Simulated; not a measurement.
ScAl3: Sc → Ti

The parent structure is ScAl₃ in the Cu3Au type structure (space group Pm-3m, No. 221; a = 4.072 Å).

Perturbation: Ti takes the place of Sc on all its sites, then cell and atoms are relaxed.

Level of theory: PBEsol (plane waves to 420 eV, PAW, spin-orbit coupling left out), earlier PAW set. k-mesh 12×12×12 (Γ-centred); smearing 0.05 eV (Fermi–Dirac).

```tsv
quantity	base	changed	shift
volume per atom	16.87 Å³	15.39 Å³	-1.487 Å³
density	3.10 g/cm³	3.48 g/cm³	+0.38 g/cm³
lattice parameter a	4.072 Å	3.948 Å	-0.1233 Å
space group	Pm-3m (No. 221)	Pm-3m (No. 221)	–
shortest interatomic distance	2.879 Å	2.792 Å	-0.087 Å
band gap	zero	zero	–
```

No phonon test of stability was made. For TiAl3 in this form, whether it has been made was not checked. The final runs are not spin-polarised. TiAl3 has a high density of states at the Fermi level and may be magnetic at this level.

The program is a first-principles code.
